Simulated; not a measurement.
Band edges of zincblende AlSb (F-43m) under hydrostatic pressure

Cell and atoms are relaxed with PBEsol to each stress (compression positive); bands and masses by PBEsol with spin-orbit coupling, rigid bands (plane waves, PAW).

```xyz
2
Lattice="0.0000 3.0788 3.0788 3.0788 0.0000 3.0788 3.0788 3.0788 0.0000" Properties=species:S:1:pos:R:3 pbc="T T T"
Al     0.0000     0.0000     0.0000
Sb     4.6181     4.6181     4.6181
```

```csv
stress (GPa),ln(V/V₀) (%),gap (eV),mean mₑ*
-2.00,4.03,0.958,0.23
0,0,0.927,0.36
2.00,-3.45,0.866,0.36
5.00,-7.84,0.777,0.35
10.00,-13.79,0.641,0.34
```

 Masses are conductivity masses at 300 K in electron masses, harmonic means over x, y and z.

Task: Estimate the bulk modulus from the two loads next to zero.

Result: B ≈ −Δp/Δln V = 4.00 GPa/7.48 % = 53 GPa (PBEsol), a mean over this interval.

Task: How fast does the gap move on either side of zero load?

Result: Under tension, (0.958 − 0.927) eV over -2.00 GPa = -16 meV/GPa, or about 0.8 eV per unit ln V; under compression, (0.866 − 0.927) eV over 2.00 GPa = -31 meV/GPa, or about 1.8 eV per unit ln V. The two slopes part by 15 meV/GPa; gaps are resolved to about 0.01 eV, which allows 10 meV/GPa, so they differ. Between -2.00 and 0.00 GPa the mean electron mass goes from 0.23 to 0.36, the mark of other valleys taking the electrons. The figure under tension is thus an average across a change of the lowest valley, not the slope right beside zero load.

Masses are those of dilute carriers in rigid bands with one relaxation time, without polarons. Third decimals of gaps are kept for the arithmetic. Every relaxation keeps the zincblende phase (space group F-43m under this load), so a transition, a distortion that breaks the symmetry or fracture can't show.
